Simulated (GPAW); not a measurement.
Worked example: zone-centre phonon calculation of KCl (Fm-3m, 2 atoms in the cell) in GPAW.

Level of theory: PBE, GPAW PAW datasets PBE (gpaw-data 1.0.1) (plane waves; GPAW).

```yaml
crystal:
  lattice:
    - [0.00000, 3.13557, 3.13557]
    - [3.13557, 0.00000, 3.13557]
    - [3.13557, 3.13557, 0.00000]
  atoms:
    - { symbol: K, position: [0.00000, 0.00000, 0.00000] }
    - { symbol: Cl, position: [0.50000, 0.50000, 0.50000] }
```

Reference input (self-consistent single point, DFT PBE, plane waves, GPAW PAW datasets PBE (gpaw-data 1.0.1)): mode = pw; ecut = 550 eV; xc = PBE; kpts = 6 6 6; mesh shift (steps) = 0 0 0; occupations.name = fermi-dirac; occupations.width = 0.02 eV; nbands = -6; convergence.density = 1e-05 e/electron; convergence.bands = -4; symmetry.symmorphic = false; symmetry.tolerance = 0.0005. This run's input differs from it in these lines:

```diff
@@ -2,2 +2,3 @@
 from ase.units import GPa
+from ase.vibrations import Vibrations
 from gpaw import GPAW, PW, FermiDirac
@@ -12,9 +13,9 @@
 
-calc = GPAW(mode=PW(550),
+calc = GPAW(mode=PW(385),
             xc='PBE',
             kpts={'size': (6, 6, 6), 'gamma': True},
-            occupations=FermiDirac(0.02),
+            occupations=FermiDirac(0.0),
             nbands=-6,
             convergence={'density': 1e-05, 'bands': -4},
-            symmetry={'symmorphic': False, 'tolerance': 0.0005},
+            symmetry={'point_group': False},
             maxiter=120)
@@ -31 +32,6 @@
 
+vib = Vibrations(atoms, delta=0.02)
+vib.run()
+vib.summary()
+frequencies = vib.get_frequencies()
+
```

Output (repeated stretches shortened):

```
     iter     time        total  log10-change:
                         energy   eigst   dens
iter:   1 --:--:--    -7.047420   +1.19
iter:   2 --:--:--    -7.010926   +0.39  -1.31
iter:   3 --:--:--    -6.851460   -0.42  -1.34
iter:   4 --:--:--    -6.853243   -1.12  -1.58
iter:   5 --:--:--    -6.885788   -1.44  -1.58
iter:   6 --:--:--    -6.866426   -1.82  -1.91
iter:   7 --:--:--    -6.866262   -2.57  -2.59
iter:   8 --:--:--    -6.866366c  -3.12  -2.98
iter:   9 --:--:--    -6.866338c  -3.67  -3.18
iter:  10 --:--:--    -6.866383c  -4.03  -3.17
iter:  11 --:--:--    -6.866371c  -4.26  -3.59
iter:  12 --:--:--    -6.866371c  -4.86  -4.24
iter:  13 --:--:--    -6.866371c  -5.33  -4.35
iter:  14 --:--:--    -6.866371c  -5.78  -4.34
iter:  15 --:--:--    -6.866371c  -6.02  -4.34
iter:  16 --:--:--    -6.866371c  -6.65  -4.53
iter:  17 --:--:--    -6.866371c  -7.14  -4.86
iter:  18 --:--:--    -6.866371c  -7.58c -4.91
iter:  19 --:--:--    -6.866371c  -8.02c -4.98
iter:  20 --:--:--    -6.866371c  -8.40c -5.01c
Converged after 20 iterations.

Dipole moment: (0.000000, 0.000000, 0.000000) |e|*Ang

Energy contributions relative to reference atoms: (reference = -28937.202614)

Kinetic:         +4.526891
Potential:       -3.741505
External:        +0.000000
XC:              -7.073746
Entropy (-ST):   +0.000000
Local:           -0.578012
SIC:             +0.000000
--------------------------
Free energy:     -6.866371
Extrapolated:    -6.866371

Showing only first 2 kpts
 Kpt  Band  Eigenvalues  Occupancy
  0     6     -0.26980    2.00000
  0     7     -0.26980    2.00000
  0     8      4.96092    0.00000
  0     9      8.09399    0.00000

  1     6     -0.35715    2.00000
  1     7     -0.35715    2.00000
  1     8      5.60014    0.00000
  1     9      7.93035    0.00000

Fermi level: 2.34556

Gap: 5.231 eV
Transition (v -> c):
   [... lines left out ...]
Atomic positions and initial magnetic moments
Free energy:     -6.866096
Fermi level: 2.34557
Gap: 5.231 eV
Atomic positions and initial magnetic moments
Free energy:     -6.866096
Fermi level: 2.34556
Gap: 5.231 eV
Atomic positions and initial magnetic moments
Free energy:     -6.866096
   [... lines left out ...]
No difference between direct/indirect transitions

Forces in eV/Ang:
  0 K     0.00000   -0.00000    0.02822
  1 Cl    0.00001    0.00000   -0.03039

---------------------
  #    meV     cm^-1
---------------------
  0    3.5i     27.9i
  1    1.5i     12.3i
  2    2.6      21.1
  3   17.5     141.3
  4   17.7     142.5
  5   17.8     143.7
---------------------
Zero-point energy: 0.028 eV
```

The undisplaced cell converged in 20 iterations; with all displacements the run took 188. GPAW prints stress with tension positive. 

Summary of the result:
| Property | Result |
|---|---|
| Zone-centre frequencies (cm⁻¹; negative means imaginary) | -28, -12, 21, 141, 143, 144 |

The first three are the acoustic modes, which must be zero at the zone centre. Their values are numerical error (the forces on the two atoms don't quite cancel), so the imaginary ones are no sign of an instability. The other three are the transverse optical frequency; the LO–TO splitting is not included.

At such cutoffs GPAW's stress carries a finite-basis (Pulay) error, which enters relaxed cells too; its log prints stress with tension positive.

The starting cell has typed, rounded lattice constants, without a prior relaxation at this level. Its lattice was rescaled by up to half a per cent. The log's line on a gap gives a spacing of levels on this mesh, which the program prints for metals too.

Cost on one core of a shared machine: roughly 10 min.
